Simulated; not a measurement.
Start of a relaxation of (Al,Ga,In)P alloy cell Al3Ga2In3P8 (zinc blende start), prepared with a machine-learned potential:

```yaml
crystal:
  lattice:
    - [0.00077, 5.63543, 5.64040]
    - [5.64213, -0.00096, 5.64213]
    - [5.64040, 5.63543, 0.00077]
  atoms:
    - { symbol: Ga, position: [0.99820, 0.99719, 0.00248] }
    - { symbol: In, position: [0.99986, 0.99838, 0.49986] }
    - { symbol: Al, position: [0.99531, 0.50476, 0.00390] }
    - { symbol: In, position: [0.99808, 0.50362, 0.49808] }
    - { symbol: In, position: [0.50215, 0.99547, 0.00215] }
    - { symbol: Ga, position: [0.50248, 0.99719, 0.49820] }
    - { symbol: Al, position: [0.50019, 0.50010, 0.00019] }
    - { symbol: Al, position: [0.50390, 0.50476, 0.49531] }
    - { symbol: P, position: [0.11235, 0.13842, 0.11111] }
    - { symbol: P, position: [0.13723, 0.11351, 0.63723] }
    - { symbol: P, position: [0.13115, 0.63063, 0.10795] }
    - { symbol: P, position: [0.13918, 0.60993, 0.63918] }
    - { symbol: P, position: [0.63013, 0.13052, 0.13013] }
    - { symbol: P, position: [0.61111, 0.13842, 0.61235] }
    - { symbol: P, position: [0.63073, 0.60648, 0.13073] }
    - { symbol: P, position: [0.60795, 0.63063, 0.63115] }
```

These are PBE (plane waves to 420 eV, PAW) values and carry that method's errors. No spin–orbit coupling. Its k-point mesh 4×4×4, Fermi–Dirac width 0.01 eV.

Held fixed: nothing of the cell; free forces relaxed under 0.03 eV/Å.

Task: What does it relax into, and how much energy is released?

Result: The energy falls by 0.074 eV, and the end has space group Cm, which the start had and the run cannot lower.

```yaml
crystal:
  lattice:
    - [0.00133, 5.68866, 5.66790]
    - [5.66636, 0.00287, 5.66636]
    - [5.66790, 5.68866, 0.00133]
  atoms:
    - { symbol: Ga, position: [0.00005, 0.99986, 0.00011] }
    - { symbol: In, position: [0.00000, 0.99948, 0.50000] }
    - { symbol: Al, position: [0.99941, 0.50057, 0.00028] }
    - { symbol: In, position: [0.99961, 0.50099, 0.49961] }
    - { symbol: In, position: [0.50034, 0.99938, 0.00034] }
    - { symbol: Ga, position: [0.50011, 0.99986, 0.50005] }
    - { symbol: Al, position: [0.50002, 0.50032, 0.00002] }
    - { symbol: Al, position: [0.50028, 0.50057, 0.49941] }
    - { symbol: P, position: [0.11381, 0.13675, 0.11389] }
    - { symbol: P, position: [0.13545, 0.11448, 0.63545] }
    - { symbol: P, position: [0.13082, 0.62932, 0.10916] }
    - { symbol: P, position: [0.13691, 0.61306, 0.63691] }
    - { symbol: P, position: [0.62962, 0.13087, 0.12962] }
    - { symbol: P, position: [0.61389, 0.13675, 0.61381] }
    - { symbol: P, position: [0.63050, 0.60841, 0.13050] }
    - { symbol: P, position: [0.60916, 0.62932, 0.63082] }
```
